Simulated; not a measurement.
CdI2 (P6₃mc, No. 186, 6 atoms in the cell; start mp-28248; another space group than a measured phase of this formula) was calculated with PBE-D3(BJ) (plane waves, PAW).

Settings: plane-wave cutoff 500 eV, 12×12×4 k mesh (along the axes of the cell as run), Fermi–Dirac smearing 0.05 eV, scalar-relativistic PAW data made under PBE.

Cell (relaxed at this level):

```
CdI2
1.0
    4.24215     0.00000     0.00000
   -2.12108     3.67381     0.00000
    0.00000     0.00000    13.65694
Cd I
2 4
Cartesian
  0.00000   2.44921   6.82798
  2.12108   1.22460  -0.00049
  0.00000   0.00000   8.55881
  0.00000   0.00000   1.73034
  2.12108   1.22460   5.09876
  0.00000   2.44921  11.92723
```

Q: Predict the band gap.

A: 
- band gap: 2.18 eV (on the SCF k mesh)

Note: the relaxation could not lower the start's symmetry, so the cell can be a saddle point above a distorted one.

Spin–orbit coupling is not included; with these elements it can move the gap by several tenths of an eV or more.

Computing time: about 9 core-minutes (a rough figure).

A start named mp-… is a Materials Project structure, which need not be a measured phase.

The program is an electronic-structure code.
